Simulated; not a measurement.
Start of a relaxation of (AlAs)2/(InAs)4 zinc blende (111) superlattice on InAs:

```xyz
12
Lattice="4.3750 0.0000 0.0000 -2.1875 3.7889 0.0000 0.0000 0.0000 20.5261" Properties=species:S:1:pos:R:3 pbc="T T T"
Al     0.0000     0.0000     0.0000
As     0.0000     0.0000     2.3402
Al     0.0000     2.5259     3.1202
As     0.0000     2.5259     5.4604
In     2.1875     1.2630     6.3533
As     2.1875     1.2630     9.0318
In     0.0000     0.0000     9.9247
As     0.0000     0.0000    12.6032
In     0.0000     2.5259    13.4961
As     0.0000     2.5259    16.1746
In     2.1875     1.2630    17.0675
As     2.1875     1.2630    19.7461
```

Computed with PBE (plane waves to 420 eV, PAW). Spin–orbit coupling is left out. Its k-point mesh 9×9×2, Fermi–Dirac width 0.01 eV.

Held fixed: cell quantities a, b, angles; free forces relaxed under 0.02 eV/Å.

What does it relax into, and how much energy is released?

The energy falls by 0.165 eV, and the end has space group P3m1, which the start had and the run cannot lower.

```xyz
12
Lattice="4.3750 0.0000 0.0000 -2.1875 3.7889 0.0000 0.0000 0.0000 20.6539" Properties=species:S:1:pos:R:3 pbc="T T T"
Al     0.0000     0.0000    -0.1085
As     0.0000     0.0000     2.3801
Al     0.0000     2.5259     3.0851
As     0.0000     2.5259     5.5580
In     2.1875     1.2630     6.4524
As     2.1875     1.2630     9.1236
In     0.0000     0.0000    10.0166
As     0.0000     0.0000    12.6897
In     0.0000     2.5259    13.5838
As     0.0000     2.5259    16.2564
In     2.1875     1.2630    17.1548
As     2.1875     1.2630    19.8441
```
